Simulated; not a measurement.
SnSe2, response to strain

The reference is SnSe2 in the CdI2 type structure (space group P-3m1, No. 164; layered, stacked along the Cartesian z axis).

```
CELL_PARAMETERS angstrom
      3.84018     0.00000     0.00000
     -1.92009     3.32569     0.00000
      0.00000     0.00000     6.00656
ATOMIC_POSITIONS crystal
  Sn 0.00000 0.00000 0.00000
  Se 0.33333 0.66667 0.26530
  Se 0.66667 0.33333 0.73470
```

Cartesian axes are those of the cell as printed.

Strains are applied to the cell and any free atomic positions relax.

Computed with plane-wave PAW DFT at the PBE-D3(BJ) level (unnamed code 420 eV), no spin-orbit coupling.

Notes on the quantities. energy relative to the base: free energy F.

| variant | band gap | energy relative to the base | gap character | smallest direct gap |
|---|---|---|---|---|
| base | 0.36 eV | 0 meV/atom | – | 0.82 eV |
| uniaxial strain ε_xx = −3.00 % | (withheld) | (withheld) | indirect, Γ–M₂ (29 % along) → k = (0.400, 0, -1/3) in the run's primitive reciprocal basis | (withheld) |
| uniaxial strain ε_xx = −2.50 % | 0.34 eV | +5.4 meV/atom | indirect, k = (0.100, 0.100, 0) in the run's primitive reciprocal basis → k = (0.400, 0, -1/3) in the run's primitive reciprocal basis | 1.04 eV |
| uniaxial strain ε_xx = −2.00 % | 0.35 eV | +3.4 meV/atom | indirect, k = (0.100, 0.100, 0) in the run's primitive reciprocal basis → k = (0.400, 0, -1/3) in the run's primitive reciprocal basis | 0.99 eV |
| uniaxial strain ε_xx = −1.00 % | 0.36 eV | +0.8 meV/atom | indirect, Γ–C (21 % along) → k = (0.400, 0, -1/3) in the run's primitive reciprocal basis | 0.91 eV |
| uniaxial strain ε_xx = −0.50 % | 0.36 eV | +0.2 meV/atom | indirect, Γ–C (21 % along) → k = (0.400, 0, -1/3) in the run's primitive reciprocal basis | 0.86 eV |
| uniaxial strain ε_xx = +0.50 % | 0.34 eV | +0.2 meV/atom | indirect, Γ–C (21 % along) → k = (0, 0.400, 1/3) in the run's primitive reciprocal basis | 0.78 eV |
| uniaxial strain ε_xx = +1.00 % | 0.31 eV | +0.8 meV/atom | indirect, Γ–C (21 % along) → k = (0, 0.400, 1/3) in the run's primitive reciprocal basis | 0.73 eV |
| uniaxial strain ε_xx = +1.50 % | 0.29 eV | +1.8 meV/atom | indirect, Γ–C (21 % along) → k = (0, 0.400, 1/3) in the run's primitive reciprocal basis | 0.69 eV |
| uniaxial strain ε_xx = +2.50 % | 0.24 eV | +4.8 meV/atom | indirect, Γ–C (21 % along) → k = (0, 0.400, 1/3) in the run's primitive reciprocal basis | 0.61 eV |

Question: What belongs in the blanks?

Answer: 
- uniaxial strain ε_xx = −3.00 %, band gap: 0.32 eV
- uniaxial strain ε_xx = −3.00 %, energy relative to the base: +7.9 meV/atom
- uniaxial strain ε_xx = −3.00 %, smallest direct gap: 1.08 eV

Stability against distortions was not tested. The zero or small gap of SnSe2 under uniaxial strain ε_xx = +1.50 % and SnSe2 under uniaxial strain ε_xx = +2.50 % can change with the level of theory. Labels are those of the standard path for the cell's own space group.
